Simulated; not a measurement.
Data:

End structure of a constructed model of the (110) surface of bcc W, a pseudomorphic layer of Pd in the host's stacking (bottom of the slab: a bare face, its two planes held):

```xyz
7
Lattice="2.7577 0.0000 0.0000 -0.9192 2.6000 0.0000 0.0000 0.0000 30.0000" Properties=species:S:1:pos:R:3 pbc="T T T"
W      0.9192     1.3000     8.0235
W      0.0000     0.0000    10.2751
W      0.9192     1.3000    12.5301
W      0.0000     0.0000    14.7767
W      0.9192     1.3000    17.0249
W      0.0000     0.0000    19.2539
Pd     0.9192     1.3000    21.3798
```

Model: 7-atom slab, 14.0 Å thick at the start with caps and adatoms (thin: gaps and levels are the slab's own), 14x14x1 mesh, Fermi-Dirac 0.1 eV, dipole correction, 2 atoms held, the rest relaxed; symmetry of the start imposed; no spin, no spin-orbit, no U. It is one candidate, not shown to be the stable structure of the face.

**Question.** Estimate the work function of the top face that PBE run with an electronic-structure code returns for this input.

**Answer.** 4.47 eV
